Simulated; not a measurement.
Take Bi2Se3 in the Bi2Te3 type structure (space group R-3m, No. 166; a = 4.082 Å, c = 27.664 Å (hexagonal axes)) as the base.

The values are results of PBEsol-D3(BJ) (PAW, spin-orbit coupling left out), earlier PAW set, not measurements.

Each stacking is fully relaxed; shifts [u, v] are in units of the layer's in-plane vectors (at 120° in hexagonal layers), while a₁, a₂ are such vectors taken at 60°.

One change was made to it. Results:

```csv
quantity,base,after
band gap,zero,0.25 eV
energy relative to the base (σ→0) (to 0.01 eV only: unlike meshes or grids),0.00 eV/atom,+0.03 eV/atom
density,8.17 g/cm³,7.79 g/cm³
shortest interatomic distance,2.835 Å,2.829 Å
```

### Question
Which change produced these results?
A. two layers a cell, second turned by 180° and shifted by [0, 0], start P6_3/mmc
B. two layers a cell, second shifted by (a₁+a₂)/3, start P-3m1
C. one layer a cell, next layer shifted by [0, 0], start P-3m1
D. one layer a cell, next layer shifted by (a₁+a₂)/3 (in the sense opposite to the base's shift, so that Se lies directly over Se between layers), start R-3m

### Answer
B, two layers a cell, second shifted by (a₁+a₂)/3, start P-3m1. For comparison, the band gap in the other runs: one layer a cell, next layer shifted by [0, 0], start P-3m1 gives 0.11 eV; two layers a cell, second turned by 180° and shifted by [0, 0], start P6_3/mmc gives 0.41 eV; one layer a cell, next layer shifted by (a₁+a₂)/3, start R-3m gives 0.40 eV.

Spin-orbit coupling, missing from the scalar runs, can matter with Bi. Stability against distortions was not tested. All final runs are without spin polarisation. Gaps under 0.05 eV, about the width of the smearing, are given as zero. The zero or small gap of Bi2Se3 may open or grow at a better level of theory.
